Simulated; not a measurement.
**Mg: response to strain**

The reference is Mg in the hcp (Mg type) structure (space group P6_3/mmc, No. 194; a = 3.1751 Å, c = 5.1628 Å; relaxed with 0.1 eV smearing).

Strains are applied to the cell and any free atomic positions relax.

Level of theory: PBEsol/PAW, spin-orbit coupling left out.

Candidates:
(a) isotropic strain +3.00 %
(b) isotropic strain +2.50 %
(c) isotropic strain +0.50 %
(d) isotropic strain +2.00 %

Notes on the quantities. energy relative to the base: free energy F.

Order them by energy relative to the base, highest first.

(a) isotropic strain +3.00 % (+19 meV/atom), (b) isotropic strain +2.50 % (+14 meV/atom), (d) isotropic strain +2.00 % (+8.9 meV/atom), (c) isotropic strain +0.50 % (+0.6 meV/atom)

Whether these cells are dynamically stable was not tested.
